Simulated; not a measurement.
**Band gap of cubic perovskite TlCdF₃ at several levels of theory**

No measured value is used here.

Problem. Put these levels in order of the band gap that they give for cubic perovskite TlCdF₃, smallest first: BLYP, LDA+SOC, PBE+SOC, RPBE, r²SCAN0.

Solution. LDA+SOC (3.42 eV), PBE+SOC (3.62 eV), BLYP (3.85 eV), RPBE (3.95 eV), r²SCAN0 (6.43 eV)

Computed values are for a static lattice. Levels without +SOC have no spin–orbit coupling; where heavier elements are present it shifts gaps, mostly down, and can invert bands.  Values are at the measured cell. K meshes differ between the levels. The program's density-functional and Hartree–Fock values are scalar-relativistic unless marked +SOC, with PAW data made under PBE.
